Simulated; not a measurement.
Si on monolayer 1H MoS2, one in a 3x3 cell, started at the site 'bridge S-S (span 3.2 Å)'

Host crystal: monolayer 1H MoS2, with a band gap (PBE, scalar-relativistic without spin-orbit coupling).

Calculation: PBE (plane waves to 420 eV, PAW).

Model: 28-atom slab, 2x2x1 mesh, Fermi-Dirac 0.01 eV, dipole correction, 1 atoms held, the rest relaxed; held to the part of the start's symmetry that mesh and held atoms allow; spin-polarised, no spin-orbit, no U, no dispersion correction. The starting moment vanished. At the end it is bonded to 2 S. In PBE it is, or lies within 0.03 eV of, the lowest of the starts that converged.

| Property | Result |
|---|---|
| adsorption energy against an atom of silicon | 3.18 eV |
| change of the step from the bottom to the top vacuum level, against the clean slab | -0.28 eV |
| energy released by relaxation | 0.21 eV |
| height of the binding atom over the mean of the host atoms within 0.3 Å of the top one | 1.669 Å |
| magnetic moment of the cell | 0.00 μB |
| nearest host atoms of the binding atom | S at 2.26 Å, S at 2.26 Å, S at 3.17 Å |
| largest move of a host atom | 0.08 Å |
| cost | around 23 core-minutes (rough) |

A negative adsorption energy means that the adsorbate is more stable on the surface than in its reference.
